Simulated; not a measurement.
## A self-consistent single point of Nb3Sb (Pm-3n, 8 atoms in the cell) with the unnamed code

Method: LDA (PW92), PAW files made with PBE (plane waves; the unnamed code).

The input file:

Unnamed-code input:
```yaml
crystal:
  lattice:
    - [5.302470, 0.000000, 0.000000]
    - [0.000000, 5.302470, 0.000000]
    - [0.000000, 0.000000, 5.302470]
  atoms:
    - { symbol: Nb, position: [0.250000, 0.000000, 0.500000] }
    - { symbol: Nb, position: [0.750000, 0.000000, 0.500000] }
    - { symbol: Nb, position: [0.500000, 0.750000, 0.000000] }
    - { symbol: Nb, position: [0.500000, 0.250000, 0.000000] }
    - { symbol: Nb, position: [0.000000, 0.500000, 0.750000] }
    - { symbol: Nb, position: [0.000000, 0.500000, 0.250000] }
    - { symbol: Sb, position: [0.000000, 0.000000, 0.000000] }
    - { symbol: Sb, position: [0.500000, 0.500000, 0.500000] }
kpoints:
  mp_grid: { grid: [5, 5, 5] }
hamiltonian:
  xc: lda
  pseudopotentials: { paw: { folder: ./paw }, kind: paw }
scf:
  occupations: { method: fermi_dirac, width: 0.1 }
output:
  forces: true
  eigenvalues: true
  stress: true
```

Output (repeated stretches shortened):

```
WARN basis.ecutwfc = 420 eV, the default
Pseudopotentials: kind: paw
Pseudopotential: Nb, paw, valence charge 13
Pseudopotential: Sb, paw, valence charge 15
Crystal: 8 atoms, lattice volume = 149.085 Å³
Basis set: ecut = 420 eV, 2945 PW (Γ)
Bands: 65, of which v1, the nominal top of the filled ones, is band 54 counted from 1 (53 counted from 0)
Symmetry: 48 space group operations
Space group: Pm-3n (ITA 223), of the structure as read, at distance tolerance 5.3e-5 Å
k-points: 10 of 125
PAW frozen core: Nb, regenerated for the run's functional, and the local potential with it
PAW frozen core: Sb, regenerated for the run's functional, and the local potential with it
Initial density: superposition of atomic densities (chi_scale 0.1, normalization cell, long waves kept (reshape's long-wave potential 0.00 eV rms))
Initial wavefunctions: pseudopotential atomic-orbital guess
Eigensolver: davidson
Functional: x = slater, c = lda
SCF iter   1: F=—  HF=-39332.961117 eV  |F-HF|=—  |Δ(HF+E_count)|=         —  Δρ=6.54e-2  dr2=7.13e0  ethr=3.10e-3  ⟨swp⟩=6.0  Hψ=2556  notcnv=0
all-band conjugate gradients solve this SCF's bands
preconditioner: auto → Kerker (q_TF=auto, 2.586 Å⁻¹)
SCF iter   2: F=—  HF=-39330.964680 eV  |F-HF|=—  |Δ(HF+E_count)|=    2.00e0  Δρ=3.89e-2  dr2=2.53e0  ethr=3.10e-3  ⟨swp⟩=2.6  Hψ=1249  notcnv=0  defer=5
SCF iter   3: F=—  HF=-39330.002785 eV  |F-HF|=—  |Δ(HF+E_count)|=   9.62e-1  Δρ=5.68e-3  dr2=8.32e-2  ethr=2.34e-3  ⟨swp⟩=3.1  Hψ=1138  notcnv=0  defer=5
SCF iter   4: F=—  HF=-39329.976107 eV  |F-HF|=—  |Δ(HF+E_count)|=   2.67e-2  Δρ=1.16e-3  dr2=3.06e-3  ethr=7.70e-5  ⟨swp⟩=2.1  Hψ=888  notcnv=0  defer=4
SCF iter   5: F=—  HF=-39329.974751 eV  |F-HF|=—  |Δ(HF+E_count)|=   1.36e-3  Δρ=3.06e-4  dr2=2.09e-4  ethr=2.83e-6  ⟨swp⟩=2.1  Hψ=962  notcnv=0  defer=3
SCF iter   6: F=—  HF=-39329.974690 eV  |F-HF|=—  |Δ(HF+E_count)|=   6.12e-5  Δρ=4.56e-5  dr2=2.43e-6  ethr=1.94e-7  ⟨swp⟩=2.0  Hψ=957  notcnv=0  defer=3
SCF iter   7: F=—  HF=-39329.974687 eV  |F-HF|=—  |Δ(HF+E_count)|=   2.57e-6  Δρ=6.88e-6  dr2=5.85e-8  ethr=9.26e-11  ⟨swp⟩=5.6  Hψ=3286  notcnv=0
SCF iter   8: F=-39329.974687 eV  HF=-39329.974687 eV  |F-HF|=1.01e-9  |Δ(HF+E_count)|=   1.48e-8  Δρ=1.24e-6  dr2=2.04e-9  ethr=5.42e-11  ⟨swp⟩=2.0  Hψ=1998  notcnv=0
SCF 1 converged in 8 iterations: F = -39329.974687 eV  dr2 = 2.04e-9
SCF converged after 8 iterations
Free energy (F): -39329.974687 eV
Harris-Foulkes:  -39329.974687 eV  (|F-HF|=1.01e-9)
Internal energy: -39329.821959 eV  (E = F + TS)
E sigma→0 (E₀):  -39329.898323 eV
Entropy (-TS):   -0.152729 eV (-19.091 meV/atom)
Fermi energy:    17.358654 eV
--- Per-component energies (eV) ---
  E_band       = -581.273110
  E_kinetic    = 2572.599276
  E_local      = -6372.104747  (includes V_loc(G=0)·N_el)
  E_nonlocal   = 1391.922431
  E_hartree    = 2335.290365
  E_xc         = -1185.160621
  E_vxc        = -1385.058619  (∫ρ·V_xc dr)
  E_paw        = -26642.324338  (= ΣΔE_a)
  E_vpaw       = -1459.211791  (= ΣTr[D̂ρ^β])
  E_aug_tail   = 0.000521  (compensation charges beyond the density's cutoff)
  E_ewald      = -11433.716630
  E_core_change = 3.671784  (= ΣΔE_core)
  E_smearing   = -0.152729  (= −TS)
  E_closure    = -0.000000  (closes the sum)
  Σ components = -39329.974687   (vs F -39329.974687, Δ=0.00e0)
--- Forces (eV/Å), atoms counted from 1 ---
  atom   1  Nb    -0.00000000     0.00000000     0.00000000
   [... zero for the other atoms too ...]
  max |Σ_I F_I| component: 9.25e-18 eV/Å
--- Stress (GPa, compression-positive) ---
       -9.715632       0.000000       0.000000
       -0.000000      -9.715632       0.000000
        0.000000      -0.000000      -9.715632
  P = ⅓ Tr σ = -9.7156 GPa (-97.156 kbar)
  The stress holds the Pulay correction. Without it, at fixed plane waves, as pw.x and ABINIT print it: P = -9.7318 GPa
--- Band table (eV; the first three rows and the last of 10) ---
  k-point 0: bands = ["-37.1830", "-37.1121", "-37.1121", "-36.8960", "-36.8960", "-36.8960", "-14.1365", "-14.1365", "-13.9820", "-13.4602", "-13.4602", "-13.4602", "-13.1313", "-13.1313", "-13.1313", "-13.0878", "-13.0878", "-13.0878", "-13.0106", [...]
  k-point 1: bands = ["-37.1722", "-37.1171", "-37.0961", "-36.9189", "-36.8960", "-36.8960", "-14.1285", "-14.0817", "-13.9011", "-13.4594", "-13.4594", "-13.4236", "-13.1559", "-13.1559", "-13.1284", "-13.1198", "-13.0493", "-13.0493", "-13.0222", [...]
  k-point 2: bands = ["-37.1507", "-37.1310", "-37.0467", "-36.9777", "-36.8960", "-36.8960", "-14.1084", "-14.0847", "-13.5245", "-13.4587", "-13.4587", "-13.3327", "-13.2268", "-13.1683", "-13.1683", "-13.0898", "-13.0525", "-13.0420", "-13.0420", [...]
  k-point 9: bands = ["-37.0640", "-37.0501", "-37.0501", "-36.9823", "-36.9823", "-36.9751", "-13.5655", "-13.5655", "-13.5438", "-13.3873", "-13.3864", "-13.2682", "-13.2682", "-13.1608", "-13.1550", "-13.1219", "-13.1219", "-13.0721", "-13.0721", [...]
```

The run converged in 8 iterations.

The starting cell comes from a database of computed structures (which also holds hypothetical and non-ambient phases and stackings), without a prior relaxation at this level. Its lattice was rescaled by a random factor within 2.5 % of one. Spin-orbit coupling is off. Spin polarisation is off. With a pressure of about -10 GPa the cell is away from its equilibrium volume at this level. The unnamed code's pressure includes its estimate of the finite-basis (Pulay) stress.
